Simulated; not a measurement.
Cell and atoms of molten Mg10Si10Te30: The frame is taken from the liquid, at a set temperature of 1350 K (mean kinetic temperature of the stretch 1251 K), run with the CHGNet potential and a short-range wall. The volume is set by the preparation, not predicted. It is a model cell: composition and starting density were chosen by hand, and all elements were melted together. Levels lie close to the Fermi energy in this frame, and no moments were tried. The stretch lasted under a few ps.

```
MgSiTe3
1.0
   11.53534     0.00000     0.00000
    0.00000    11.53534     0.00000
    0.00000     0.00000    11.53534
Mg Si Te
10 10 30
Direct
  0.15837   0.30807   0.42284
  0.13018   0.95521   0.75520
  0.53934   0.17531   0.08686
  0.32315   0.99557   0.45950
  0.43586   0.24351   0.44377
  0.90726   0.62911   0.83638
  0.15107   0.60337   0.47973
  0.21810   0.66534   0.91844
  0.95715   0.81179   0.21945
  0.63918   0.94221   0.43387
  0.82381   0.63425   0.61505
  0.70793   0.82431   0.22492
  0.64913   0.52454   0.62547
  0.66224   0.99011   0.11996
  0.66761   0.29517   0.90830
  0.50516   0.82407   0.15851
  0.95338   0.06825   0.10568
  0.05279   0.41652   0.06931
  0.28911   0.80030   0.14098
  0.47746   0.94479   0.71518
  0.87910   0.91966   0.42431
  0.58127   0.12483   0.57881
  0.07767   0.23097   0.91809
  0.51308   0.43946   0.77773
  0.33783   0.44969   0.49961
  0.53259   0.07635   0.87989
  0.83630   0.10832   0.87281
  0.09411   0.03682   0.27098
  0.20684   0.36393   0.75652
  0.98032   0.80091   0.61033
  0.03277   0.80977   0.94847
  0.30696   0.40565   0.99037
  0.19628   0.13656   0.58652
  0.28941   0.81529   0.64574
  0.88185   0.60887   0.37767
  0.73191   0.76993   0.80156
  0.54702   0.46167   0.10009
  0.08624   0.57887   0.25598
  0.25201   0.97169   0.98339
  0.64990   0.16068   0.29960
  0.05144   0.54470   0.69532
  0.54099   0.72384   0.61318
  0.47661   0.73783   0.94374
  0.58149   0.44928   0.42330
  0.41182   0.80487   0.36513
  0.34696   0.13827   0.23292
  0.76712   0.60727   0.11128
  0.84242   0.36495   0.78883
  0.89161   0.34504   0.43925
  0.91872   0.29462   0.18706
```

Level of theory: PBE-D3(BJ), scalar-relativistic without spin-orbit coupling, PAW (unnamed code default set, large-core Te) (plane waves to 420 eV). Sampling: one k-point at (1/4, 1/4, 1/4); Fermi-Dirac width 0.1 eV; no spin polarisation. One k-point is coarse where levels lie close to the Fermi energy, as here: forces can move by some tenths of an eV/Å on a denser mesh.

### Question
What static pressure (without the ions' kinetic part) does the frame have on this sampling and cutoff?

### Answer
-0.07 GPa

### Question
Which atoms bear the largest forces, and how large is the r.m.s. force component?

### Answer
Mg6 (2.18 eV/Å along [-0.33, -0.17, 0.93]), Te35 (1.40 eV/Å along [-0.71, -0.29, 0.64]), Mg3 (1.38 eV/Å along [-0.31, 0.91, 0.29]), Si12 (1.37 eV/Å along [-0.16, -0.95, -0.27]), Te38 (1.36 eV/Å along [0.67, 0.33, -0.67]), Te41 (1.32 eV/Å along [0.58, -0.43, -0.70]), Te30 (1.31 eV/Å along [0.77, 0.60, -0.20]), Te23 (1.30 eV/Å along [-0.59, -0.75, 0.28]). The r.m.s. component is 0.54 eV/Å.
